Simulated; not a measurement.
Bond-angle distributions (per cent of the angles at each element, bins of 10°) of a relaxed model of amorphous Si₂₄O₄₈C at 2.20 g/cm³. These are PBE, scalar-relativistic without spin-orbit coupling (plane waves to 420 eV, PAW) values and carry that method's errors. The run was not spin-polarised. Its gap is only about 0.05 eV, between defect levels, so a state with unpaired electrons may lie lower and change the geometry near the defects.

A CHGNet melt-quench gave the starting glass, which DFT then relaxed. O atoms were pushed apart under 1.9 Å during the dynamics, to hinder bonds among them. The hot cell was widened where its pressure passed 15 GPa and was brought back towards the set density. It is the lowest in DFT energy of 2 quenches. It is a model cell: composition and starting density were chosen by hand, and all elements were melted together. No dispersion term was used. Its density started from a set value of 2.20 and ended at 2.20 g/cm³. Cooling (nominally 480 K/ps over its main leg) ran many orders faster than in experiment, which tends to leave more defects and strain. One small periodic cell is one sample of the glass; other quenches scatter about these values. The volume was held where the preparation left it and the shape relaxed, at a PBE pressure of -1.4 GPa (tension). Stress components on the final sampling reach 1.7 GPa. On a 2×2×2 Γ-centred mesh force components of up to 0.12 eV/Å stay, since the relaxation ran on the zone centre alone. Cycles of charging lowered its energy after that relaxation.

Cut-offs for bonds: Si-Si 2.60 Å, Si-O 1.98 Å, Si-C 2.19 Å, O-O 1.58 Å, O-C 1.70 Å, C-C 1.78 Å. Two cations that share two anions don't count as bonded, nor two that share one unless they lie closer than Si-Si 2.38 Å, Si-C 2.00 Å, C-C 1.63 Å.

```json
[
 {"angle (°)": "50-60", "at Si": "0", "at O": "0"},
 {"angle (°)": "60-70", "at Si": "0", "at O": "0"},
 {"angle (°)": "70-80", "at Si": "0", "at O": "0"},
 {"angle (°)": "80-90", "at Si": "1", "at O": "2"},
 {"angle (°)": "90-100", "at Si": "1", "at O": "2"},
 {"angle (°)": "100-110", "at Si": "54", "at O": "0"},
 {"angle (°)": "110-120", "at Si": "42", "at O": "0"},
 {"angle (°)": "120-130", "at Si": "1", "at O": "14"},
 {"angle (°)": "130-140", "at Si": "0", "at O": "31"},
 {"angle (°)": "140-150", "at Si": "0", "at O": "33"},
 {"angle (°)": "150-160", "at Si": "0", "at O": "14"},
 {"angle (°)": "160-170", "at Si": "0", "at O": "4"},
 {"angle (°)": "170-180", "at Si": "0", "at O": "0"}
]
```

They go with these counts of neighbours within the cut-offs, cation contacts included: Si mean 3.9, most often 4; O mean 2.0, most often 2.
